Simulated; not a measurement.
Functionals compared on O on the 1x1 (111) surface of fcc Au (the real clean face reconstructs), one in a 2x2 cell, started at the site 'hollow Au-Au-Au over Au at depth 4.8 Å', in the program (plane waves, PAW). The structure was relaxed with PBE; the other rows are single points on it, each with its references at the same level. Cutoff 420 eV (500 eV for r2SCAN).

Model: 17-atom slab, 7.2 Å thick at the start under the adsorbate (thin: gaps and levels are the slab's own), 6x6x1 mesh, Fermi-Dirac 0.1 eV, dipole correction, 8 atoms held, the rest relaxed; start symmetry kept, larger cells not searched; spin-polarised, no spin-orbit, no U, no dispersion correction. The starting moment vanished. At the end it is bonded to 3 Au. In PBE it is, or lies within 0.03 eV of, the lowest of the starts that converged. These notes are the PBE run's. r2SCAN: The program's check for a lower electronic state was not made. Adsorption energies are against ½ O2(g). A negative adsorption energy means that the adsorbate is more stable on the surface than in its reference.

```
functional  adsorption energy (eV)  work function of the top face (eV)  change of the work function (eV)  magnetic moment of the cell (μB)         rough cost of the single point
----------  ----------------------  ----------------------------------  --------------------------------  --------------------------------  -------------------------------------
PBE                          -0.03                                5.74                              0.61                              0.00                                      –
RPBE                          0.26                                5.57                              0.63                              0.00  about 8 core-minutes (a rough figure)
r2SCAN                       -0.15                                5.85                              0.71                              0.00                roughly 22 core-minutes
```

The program is a quantum-chemistry and plane-wave code.
